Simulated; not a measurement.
# What strain tensor (xx, yy, zz, yz, xz, xy) = (−1.15, −0.75, −0.54, −0.27, −0.32, −0.91) % does to Ir

The parent structure is Ir in the fcc (Cu type) structure (space group Fm-3m, No. 225; a = 3.846 Å; relaxed with 0.1 eV smearing). Axes: x, y, z lie along the cube axes.

Perturbation: the symmetric strain tensor [-0.0115 -0.0090 -0.0032; -0.0090 -0.0075 -0.0027; -0.0032 -0.0027 -0.0054]; the atoms relax in the strained cell.

The values are results of an electronic-structure code, r2SCAN, PAW, cutoff 500 eV, no SOC, earlier PAW set, not measurements. Γ-centred 29×29×29 mesh, Fermi–Dirac width 0.1 eV.

```json
[
 {"quantity": "volume per atom", "base": "14.22 Å³", "changed": "13.87 Å³", "shift": "-0.35 Å³"},
 {"quantity": "space group", "base": "Fm-3m (No. 225)", "changed": "P-1 (No. 2)", "shift": "–"},
 {"quantity": "shortest interatomic distance", "base": "271.9 pm", "changed": "266.9 pm", "shift": "-5.0 pm"},
 {"quantity": "energy relative to the base (free energy F)", "base": "0 meV/atom", "changed": "+16 meV/atom", "shift": "+16 meV/atom"},
 {"quantity": "pressure (mean of the normal stresses, compression positive)", "base": "0.0 GPa", "changed": "10.1 GPa", "shift": "+10.1 GPa"},
 {"quantity": "band gap", "base": "zero", "changed": "zero", "shift": "–"},
 {"quantity": "stress (xx, yy, zz, yz, xz, xy; compression positive)", "base": "–", "changed": "(11.5, 9.9, 8.8, 1.6, 2.0, 5.7) GPa", "shift": "–"}
]
```

Final structure:

```yaml
crystal:
  lattice:
    - [-0.02346, 1.90320, 1.90724]
    - [1.89465, -0.02259, 1.90638]
    - [1.88330, 1.89099, -0.01125]
  atoms:
    - { symbol: Ir, position: [0.00000, 0.00000, 0.00000] }
```

Stability against distortions was not tested. The final runs are not spin-polarised.
